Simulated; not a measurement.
(Ga,Si)(N,C): GaC$_{3}$NSi$_{3}$

A 16-atom cell of (Ga,Si)(N,C) started in the wurtzite structure, site fractions Ga 0.250, Si 0.750, N 0.250, C 0.750, short-range order -0.11 among the nearest mixed sites (0 is random, a negative value favours unlike neighbours), space group Pmc2_1 at the end, an ordered arrangement that its symmetry holds.

The mixing enthalpy is taken against the end members in the wurtzite type (which need not be the stable form of CSi), relaxed in the same cell and mesh.

Levels used, each named beside its values: PBE (plane waves to 420 eV, PAW); HSE06 (plane waves to 420 eV, PAW). Geometries and values that name no level are of the first. Scalar-relativistic, without spin–orbit coupling; PBE gaps are too small against experiment. Its k-point mesh 3×4×4, Fermi–Dirac width 0.01 eV. HSE06 ran on meshes of its own (2×3×3); its edges and gaps are taken over the mesh and over extra points off it, mostly where PBE has its edges.

```
Property                                                                                           Value
----------------------------------------------------------  --------------------------------------------
volume per atom                                                                                 10.74 Å³
C–Si bonds (within 1.22 times the sum of covalent radii)    1.890 Å on average, from 1.867 to 1.922 (20)
Ga–N bonds (within 1.22 times the sum of covalent radii)     2.033 Å on average, from 2.024 to 2.041 (4)
C–Ga bonds (within 1.22 times the sum of covalent radii)     1.978 Å on average, from 1.978 to 1.978 (4)
N–Si bonds (within 1.22 times the sum of covalent radii)     1.841 Å on average, from 1.841 to 1.841 (4)
mixing enthalpy per site of the first mixed sublattice                                             7 meV
departure of the mean lattice parameter from Vegard's line                                        -0.2 %
PBE gap over the mesh and listed points off it                                                   2.71 eV
HSE06 gap (2×3×3 mesh)                                                                           3.72 eV
```

```yaml
crystal:
  lattice:
    - [6.21876, 0.00000, 0.00000]
    - [0.00000, 5.40073, 0.00000]
    - [0.00000, 0.00000, 5.11607]
  atoms:
    - { symbol: Si, position: [0.00000, 0.32965, 0.99394] }
    - { symbol: Ga, position: [0.50000, 0.32720, 0.00256] }
    - { symbol: Si, position: [0.24606, 0.83703, 0.00077] }
    - { symbol: Si, position: [0.75394, 0.83703, 0.00077] }
    - { symbol: Si, position: [0.24606, 0.16297, 0.50077] }
    - { symbol: Si, position: [0.75394, 0.16297, 0.50077] }
    - { symbol: Ga, position: [0.50000, 0.67280, 0.50256] }
    - { symbol: Si, position: [0.00000, 0.67035, 0.49394] }
    - { symbol: C, position: [0.00000, 0.33873, 0.36930] }
    - { symbol: N, position: [0.50000, 0.31050, 0.40104] }
    - { symbol: C, position: [0.23984, 0.84060, 0.36781] }
    - { symbol: C, position: [0.76016, 0.84060, 0.36781] }
    - { symbol: C, position: [0.23984, 0.15940, 0.86781] }
    - { symbol: C, position: [0.76016, 0.15940, 0.86781] }
    - { symbol: N, position: [0.50000, 0.68950, 0.90104] }
    - { symbol: C, position: [0.00000, 0.66127, 0.86930] }
```
